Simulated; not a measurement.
Si (diamond structure), cut as [110] wire, round, centred on atom, 0.64 nm across, its surface passivated with hydrogen (6 Si and 8 H atoms per period); geometry relaxed with PBE. The relaxation kept the symmetry of its start, so a lower minimum of less symmetry isn't excluded. The period along the axis is held at the bulk value. With PBE run with an electronic-structure code the gap on the k-mesh of the run is 2.46 eV. k-points: Γ-centred 1×1×7 mesh; occupations: Fermi-Dirac, 0.020 eV; spin polarisation not allowed. Scalar-relativistic, no spin-orbit coupling.

**Question.** What gap does HSE06 give on the same geometry and mesh?

**Answer.** 3.21 eV, wider by 0.75 eV.
